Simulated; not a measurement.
**Fault energy of cubic AlP on sliding a {111} glide plane along <110>**

Cell of 6 layers at fixed height, atoms free along the normal alone. Materials are held in the type named, stable or not.

Calculation: PBE (plane waves to 420 eV, PAW). Scalar-relativistic, without spin–orbit coupling; PBE gaps are too small against experiment.

| slide (a/2<110>) | γ (mJ/m²) |
|---|---|
| 0.1 | 750 |
| 0.2 | 2248 |
| 0.3 | ? |
| 0.4 | 4109 |

Some entries are withheld; supply them.


- 0.3, γ (mJ/m²): 3431
